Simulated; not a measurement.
**MgSe: biaxial strain +0.50 %, plane normal [001], relaxed out of plane**

Base system: MgSe in the rock salt structure (space group Fm-3m, No. 225; a = 5.508 Å). Axes: x, y, z lie along the cube axes.

Now apply this change: biaxial strain +0.50 %, plane normal [001], relaxed out of plane (Cartesian); in-plane vectors clamped, the third vector and the atoms free.

The values are results of Kohn–Sham DFT with the PBE functional, run with PAW and 420 eV plane waves, no SOC, not measurements. Γ-centred 10×10×10 mesh, Fermi–Dirac width 0.05 eV.

| quantity | base | changed | shift |
|---|---|---|---|
| volume per atom | 20.89 Å³ | 21.04 Å³ | +0.15 Å³ |
| shortest interatomic distance | 2.754 Å | 2.746 Å | -0.008 Å |
| energy relative to the base (free energy F) | 0 meV/atom | +0.4 meV/atom | +0.4 meV/atom |
| pressure (mean of the normal stresses, compression positive) | 0.1 kbar | -4.1 kbar | -4.2 kbar |
| band gap | 1.77 eV | 1.73 eV | -0.047 eV |
| gap character | – | indirect, Γ → M | – |
| smallest direct gap | 2.40 eV | 2.34 eV | -0.06 eV |
| electron mass | 0.48 mₑ along k, 0.24 mₑ across (at X) | 0.47 mₑ along k, 0.24 mₑ across (at X) | – |
| valence-band top at Γ (three highest levels, from the VBM) | 0.00, 0.00, 0.00 eV | 0.00, 0.00, -0.04 eV | – |
| valley order (the lowest conduction-band minima on the path, energy above the VBM, named in the base's zone) | X along ⟨100⟩ 1.77 eV; Γ 2.40 eV | X along [001] 1.73 eV; X along [100] 1.76 eV; Γ 2.34 eV | – |
| out-of-plane strain | – | -0.28 % | – |

Cost of the whole job for the changed cell (relaxation, final SCF and bands): about 13 core-seconds (a rough figure).

Effective masses come from finite differences of ±0.01 Å⁻¹. Along k means along the line from Γ to the band edge. Stability against distortions was not tested. Labels are those of the standard path for the cell's own space group.
